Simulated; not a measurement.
Consider this model of amorphous B14Te42. The frame is taken from the quench, at a set temperature of 300 K (mean kinetic temperature of the stretch 321 K), run with the CHGNet potential and a short-range wall. The volume is set by the preparation, not predicted. It is a model cell: composition and starting density were chosen by hand, and all elements were melted together. Levels lie close to the Fermi energy in this frame, and no moments were tried. The stretch lasted under a few ps.

```xyz
56
Lattice="11.7036 0.0000 0.0000 0.0000 11.7036 0.0000 0.0000 0.0000 11.7036" Properties=species:S:1:pos:R:3 pbc="T T T"
B      0.2802     6.9611     8.9379
B      4.5707     6.6625     5.5395
B      1.6844     9.3776     8.1961
B      8.2411     1.0842     5.0039
B      4.4030     5.2417     4.5300
B     10.4342     1.6979     1.6307
B      3.2682    10.0432     7.7564
B      7.3369     8.2205    11.4668
B      6.1518     6.8899     6.2678
B      4.7317     7.0018     7.1656
B      6.5042     9.3910     0.7774
B      1.3796     7.6559     7.7783
B     11.5716     5.4509     9.6475
B     11.4194     3.9166     8.8211
Te     3.0065     6.0970     8.0182
Te     1.0713     0.1464     4.0957
Te     6.9717     3.5964    10.4252
Te     0.0616     0.8319     0.1642
Te    11.3887     3.3173     2.8460
Te    11.0159     8.2100     1.7103
Te     3.3961     1.4761     0.5320
Te     3.3386    10.7083     5.6018
Te     8.9486     2.8830     0.7793
Te     8.5041     9.3712    10.1028
Te     4.5614     3.3842     5.7386
Te     9.7956     6.7120     8.7661
Te     0.8916     8.6336    10.1727
Te     8.7270     6.7365     0.5327
Te     6.2572     1.0699     8.7390
Te     5.6897     4.6923     2.8205
Te     7.5744     5.4572     6.5806
Te     4.6233    10.4576     0.1496
Te     6.9236     0.3448     3.1682
Te     9.9929     7.0327     4.0196
Te     0.1787    11.0335     8.1465
Te     2.0334     9.2254     2.0545
Te     3.4370     1.3905     3.3811
Te     1.4945     2.7045     8.6817
Te     9.6005    11.5311     5.9380
Te     0.0127     3.9937     6.7043
Te    10.2964    11.2277     2.3145
Te     0.1892     5.0443    11.6465
Te     7.2382    11.4472     0.3159
Te     8.4008     3.0969     4.5278
Te     3.1598     4.4646    11.5911
Te     3.4445     7.1356     0.6301
Te     6.5648     0.0240     6.0396
Te     6.1570     6.4148    10.9191
Te     2.4478     4.3669     4.0084
Te     9.7337     2.5178     9.0743
Te     3.8262     8.1267     4.0830
Te     6.4682     8.6600     2.7651
Te     5.1493     8.8501     8.2072
Te     3.4558     0.0309     9.1013
Te     0.7012     7.7377     5.8142
Te     7.5952     8.5729     6.1470
```

Level of theory: PBE-D3(BJ), scalar-relativistic without spin-orbit coupling, PAW (unnamed code default set, large-core Te) (plane waves to 420 eV). Sampling: one k-point at (1/4, 1/4, 1/4); Fermi-Dirac width 0.05 eV; no spin polarisation. One k-point is coarse where levels lie close to the Fermi energy, as here: forces can move by some tenths of an eV/Å on a denser mesh.

Problem. What static pressure (without the ions' kinetic part) does the frame have on this sampling and cutoff?

Solution. 1.79 GPa

Problem. Which atoms bear the largest forces, and how large is the r.m.s. force component?

Solution. B14 (2.82 eV/Å along [-0.39, 0.74, 0.55]), Te42 (2.36 eV/Å along [0.19, -0.05, 0.98]), Te55 (2.35 eV/Å along [-0.15, 0.28, -0.95]), B13 (2.31 eV/Å along [-0.10, -0.15, -0.98]), Te39 (2.23 eV/Å along [0.82, -0.53, 0.21]), Te31 (2.19 eV/Å along [0.48, -0.87, 0.04]), Te23 (2.15 eV/Å along [-0.58, 0.81, -0.10]), Te44 (2.03 eV/Å along [0.09, 0.96, -0.26]). The r.m.s. component is 0.82 eV/Å.
